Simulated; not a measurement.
**WSe2: element substitutions**

The reference is WSe₂ in the 2H-MoS2 type structure (space group P6_3/mmc, No. 194; layered, stacked along the Cartesian z axis).

```cif
data_Se4W2
_chemical_formula_sum 'W2 Se4'
_space_group_name_H-M_alt 'P 1'
_space_group_IT_number 1
_cell_length_a 3.29952
_cell_length_b 3.29952
_cell_length_c 13.14745
_cell_angle_alpha 90.000
_cell_angle_beta 90.000
_cell_angle_gamma 120.000
loop_
_space_group_symop_operation_xyz
  'x, y, z'
loop_
_atom_site_label
_atom_site_type_symbol
_atom_site_fract_x
_atom_site_fract_y
_atom_site_fract_z
_atom_site_occupancy
W1 W 0.33333 0.66667 0.25000 1
W2 W 0.66667 0.33333 0.75000 1
Se1 Se 0.33333 0.66667 0.62334 1
Se2 Se 0.66667 0.33333 0.12334 1
Se3 Se 0.66667 0.33333 0.37666 1
Se4 Se 0.33333 0.66667 0.87666 1
```

Each row replaces one element on all its sites; cell and atoms are relaxed.

All numbers come from r2SCAN+rVV10/PAW, no spin-orbit coupling, earlier PAW set. Band gaps are read on the k-mesh (11×11×3 for WSe2, 12×12×3 for WS2), which can miss the exact band edges, so the gaps of WSe2 and WS2 are too close to rank.

```
case    band gap  shortest interatomic distance  c/a ratio
------  --------  -----------------------------  ---------
base     1.12 eV                        2.530 Å      3.985
W → Te      zero                        2.859 Å      3.464
W → Pt      zero                        2.554 Å      3.133
Se → S   1.13 eV                        2.407 Å      3.941
```

With Te and W present, leaving out spin-orbit coupling can change the band edges. Whether these cells are dynamically stable was not tested. As relaxed here, TeSe2 and PtSe2 are hypothetical phases, not in the database extracts checked. All final runs are without spin polarisation. PtSe2 kept the space group P6_3/mmc on relaxing, but its cell changed shape markedly. PtSe2 has a high density of states at the Fermi level and may be magnetic at this level. A zero or small gap of TeSe2 can be the functional's error rather than a property of the material.
